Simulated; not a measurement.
The starting structures come from a database of crystals and need not be the phases stable at ambient conditions.

Tunnelling through a barrier is set by its complex band structure: the current falls as exp(−2κd) with the smallest κ.

```xyz
4
Lattice="4.0216 0.0000 0.0000 2.0108 6.7753 0.0000 2.0108 0.5968 3.4313" Properties=species:S:1:pos:R:3 pbc="T T T"
Ba     6.0325     5.3784     2.5997
Ba     2.0108     1.9937     0.8316
N      4.0216     3.6860     1.7157
F      0.0000     0.0000     0.0000
```

Space group of this cell: R-3m. The cell is taken as given; by r2SCAN its mean pressure is -1.1 GPa.

Transport runs along the normal of the first two printed cell vectors, the (101) plane of the conventional cell.

No gap correction and no spin-orbit coupling; mid-gap values are interpolated between computed energies.

**Question.** Give the band gap and the smallest decay constant κ at mid-gap that r2SCAN yields.

**Answer.** Gap 1.23 eV on a 10×10×10 mesh; κ = 0.256 1/Å, at the zone centre.
